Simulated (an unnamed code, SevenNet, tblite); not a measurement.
## How well does each level of theory give the lattice constant a of tetragonal perovskite PbTiO₃?

Reference value: 3.88 Å (measured, 0 K, extrapolated to 0 K; as tabulated in Zhang et al. (2017), arXiv:1702.04817).

Task: What do GFN1-xTB, SevenNet-0, LDA, BLYP, PBEsol, PBEsol+SOC, RPBE, PBE-D3(BJ), r²SCAN, r²SCAN-D4, r²SCAN+rVV10, PBE0 give, and how far is each from the reference?

Result: 
```
level (code)           value (Å)  difference (%)
---------------------  ---------  --------------
GFN1-xTB (tblite)          3.750           -3.35
SevenNet-0                 3.837           -1.11
LDA (unnamed code)               3.855           -0.64
BLYP (unnamed code)              3.862           -0.46
PBEsol (unnamed code)            3.860           -0.52
PBEsol+SOC (unnamed code)        3.849           -0.80
RPBE (unnamed code)              3.867           -0.34
PBE-D3(BJ) (unnamed code)        3.866           -0.36
r²SCAN (unnamed code)            3.843           -0.95
r²SCAN-D4 (unnamed code)         3.854           -0.67
r²SCAN+rVV10 (unnamed code)      3.875           -0.13
PBE0 (unnamed code)              3.809           -1.83
```

Judged by a alone, which does not show whether c is right: once the reference is moved by up to 0.33 % (a margin picked here for doubts on the reference and the settings, and for temperature and zero-point motion) and values within 0.10 % count as equal, the nearest can be r²SCAN+rVV10 (-0.13 %), RPBE (-0.34 %) or PBE-D3(BJ) (-0.36 %). Of all the levels listed, GFN1-xTB (-3.35 %) misses by most.

The reference isn't brought to a static lattice, while the calculations are for one, so the differences are not the levels' errors alone.  Density-functional levels without +SOC have no spin–orbit coupling. GFN1-xTB: the method was fitted mainly to molecules. GFN1-xTB: the run uses a supercell at the zone centre in place of a k mesh. SevenNet-0: the cell is strongly stretched along c (4.84 Å), as it is with BLYP and RPBE. BLYP, RPBE: c comes out at 5.04 and 5.02 Å, against 4.26 Å with PBEsol and 4.21 Å with r²SCAN+rVV10. This is the supertetragonal overestimate known of such gradient-corrected functionals, so their small differences in a do not mean a good cell. PBE0 also stretches c, to 4.66 Å. Cutoffs and k meshes differ between the levels. The unnamed code's density-functional and Hartree–Fock values are scalar-relativistic unless marked +SOC, with PAW data made under PBE.

Machine-learned potentials (SevenNet-0) are trained on DFT data: a solid inside that data is no test of them.

Differences are worked out from the printed values.

The unnamed code is an electronic-structure program.
